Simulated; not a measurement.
Surface dipole of F on the unreconstructed (111) surface of fcc Ir against coverage, at the site 'top Ir', the lowest in the largest cell among the sites where it stayed whole and in place in three cells or more (slabs this thin don't tell apart sites within some 0.05 eV). Each cell holds one F; the change of the work function counts from the clean slab in the same cell, the adsorption energy from ½ F2(g) (no zero-point or thermal terms).

Calculation: PBE (plane waves to 420 eV, PAW).

Slabs of 4 planes (6.6 Å), the lower half held, dipole-corrected, Fermi-Dirac smearing 0.1 eV, no spin-orbit coupling.

```tsv
area an adsorbate A (Å²)	k-mesh	Δφ (eV)	E_ads (eV)	height (Å)	moment of the cell (μB)
26.0	6x6	1.32	-2.21	2.02	no spin
13.0	6x12	2.10	-2.19	1.96	no spin
6.5	12x12	3.06	-2.21	1.89	no spin
```

Q: Work out the dipole that each adsorbate adds along the outward normal, from the Helmholtz relation, and say how it changes with coverage.

A: A sheet of dipoles p at n = 1/A per area shifts the vacuum level, Δφ = −e n p/ε₀, so p = −ε₀ A Δφ/e with ε₀ = 0.005526 e/(V·Å) and 1 e·Å = 4.803 D. A = 26.0 Å²: p = -0.190 e·Å = -0.91 D. A = 13.0 Å²: p = -0.151 e·Å = -0.72 D. A = 6.5 Å²: p = -0.110 e·Å = -0.53 D. The dipole points into the surface at the lowest coverage (positive end inward, raising the work function) and keeps 58 % of that size in the densest layer.

Topping's model of dipoles that weaken each other is not fitted: it wants three cells n × n with a clear dipole that keeps its sign and shrinks with coverage.

Binding. From the thinnest to the densest layer E_ads moves by 0.00 eV: the two ends are alike, and the rows between don't fall in order. The k-meshes are equally dense in all three cells, but the slabs are thin, which leaves some hundredths of an eV open. The clean host was not checked against rearrangement.
